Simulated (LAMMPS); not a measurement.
Molecular dynamics of a melt of CdTe (zinc blende) with 50 % of Te sites Se, 64 atoms, cooled from 1990 K to 300 K at 1e+13 K/s, at zero pressure.

Computed with classical MD, pair style bop, file CdTeSe.bop.table; code LAMMPS.

```
r (Å)  g(r), Cd-Se  g(r), Cd-Te  g(r), Te-Te
-----  -----------  -----------  -----------
2.420        0.000        0.000        0.000
2.460        0.361        0.000        0.000
2.500        0.629        0.000        0.000
2.540         2.64        0.000        0.000
2.580         5.71        0.000        0.000
2.620         9.48        0.000        0.000
2.660         10.6        0.432        0.000
2.700         10.5        0.659        0.000
2.740         9.48         2.15        0.000
2.780         8.48         3.22        0.226
2.820         5.38         6.98        0.659
2.860         2.72         7.75        0.641
2.900         2.18         7.17         2.08
2.940        0.758         6.97         3.03
2.980        0.492         4.48         2.56
3.020        0.096         3.40         3.45
3.060        0.187         2.10         2.61
3.100        0.091         1.36         1.09
3.140        0.044        0.975         1.42
3.180        0.086        0.605         1.73
3.220        0.042        0.421        0.843
3.260        0.041        0.411        0.987
3.300        0.080        0.361        0.642
3.340        0.117        0.352        0.157
3.380        0.038        0.191        0.000
3.420        0.112        0.523        0.299
3.460        0.073        0.328        0.000
3.500        0.036        0.357        0.000
3.540        0.244        0.209        0.000
3.580        0.170        0.170        0.000
3.620        0.167        0.333        0.000
3.660        0.326        0.391        0.000
3.700        0.160        0.415        0.000
3.740        0.344        0.375        0.000
3.780        0.153        0.520        0.367
3.820        0.120        0.449        0.359
3.860        0.176        0.352        0.352
3.900        0.345        0.747        0.689
3.940        0.450        0.619        0.675
3.980        0.524        0.772        0.772
4.020        0.703        0.838        0.865
4.060        0.477        0.848         1.70
4.100        0.338        0.962         1.46
4.140        0.637         1.25         1.43
4.180        0.750         1.25         1.70
4.220        0.540         1.30         1.37
4.260        0.674         1.40         1.35
4.300        0.685         1.16         1.04
4.340        0.603         1.07         1.76
4.380        0.615        0.911        0.911
4.420        0.738         1.16         1.97
4.460        0.725         1.01         1.23
4.500        0.539         1.27         1.47
4.540        0.678         1.10         1.27
4.580        0.604        0.937         2.08
4.620        0.471        0.880         1.88
4.660        0.744        0.986         1.85
4.700        0.752        0.831         1.27
4.740        0.622        0.933         2.02
4.780        0.918         1.01         1.91
4.820        0.677         1.05         1.43
4.860        0.573        0.721         2.15
4.900        0.782        0.928         1.89
4.940        0.913        0.752        0.931
4.980        0.969        0.881         1.20
5.020         1.20        0.589        0.693
5.060         1.16        0.734        0.887
5.100        0.873        0.689         1.01
5.140         1.09        0.827        0.794
5.180        0.993        0.912         1.24
5.220         1.33        0.722        0.770
5.260         1.26        0.742         1.20
5.300         1.21        0.560         1.06
5.340         1.55        0.843         1.41
5.380         1.22        0.709         1.51
5.420         1.26        0.877         1.25
5.460         1.35        0.791         1.58
5.500         1.24        0.505         1.21
5.540         1.27        0.740        0.968
5.580         1.38        0.688        0.954
5.620         1.19        0.705        0.830
5.660         1.28        0.818         1.36
5.700         1.12        0.887        0.914
5.740         1.15        0.809        0.902
5.780         1.07        0.732        0.785
5.820         1.14        0.942         1.29
5.860        0.802        0.929        0.865
5.900        0.916        0.703         1.56
5.940         1.15        0.916        0.347
5.980         1.11        0.928        0.928
6.020         1.01         1.02        0.675
6.060         1.19        0.892        0.761
6.100         1.21         1.04        0.751
6.140         1.09         1.02        0.695
6.180         1.27        0.984        0.686
```

The data show:
- state found: disordered, with no clear crystal order; the atoms hardly diffuse, as in a glass
- first peak of g(r), Cd-Se: 2.68 Å, height 10.6
- coordination number of Cd by Se: 2.17 (counted to 3.26 Å)
- coordination number of Se by Cd: 4.33 (counted to 3.26 Å)
- first peak of g(r), Cd-Te: 2.88 Å, height 7.7
